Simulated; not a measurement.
# MoSi2 (model structure, started from the C49 type, Cmcm, No. 63, 6 atoms in the cell): properties by level of theory

```json
[
 {"level (code)": "PBE", "volume per atom (Å³/atom)": "14.00", "formation enthalpy (eV/atom)": "-0.138"},
 {"level (code)": "PBEsol", "volume per atom (Å³/atom)": "13.61", "formation enthalpy (eV/atom)": "-0.232"},
 {"level (code)": "PBE-D3(BJ)", "volume per atom (Å³/atom)": "13.45", "formation enthalpy (eV/atom)": "-0.255"}
]
```

The program's density-functional and Hartree–Fock values are scalar-relativistic unless marked +SOC, with PAW data made under PBE.

Computed values are for the static lattice.

A model structure was made by putting elements into a prototype or built by hand; it is no filed structure, need not be a known phase, and can be a saddle point held by its symmetry.

The program is a first-principles code.
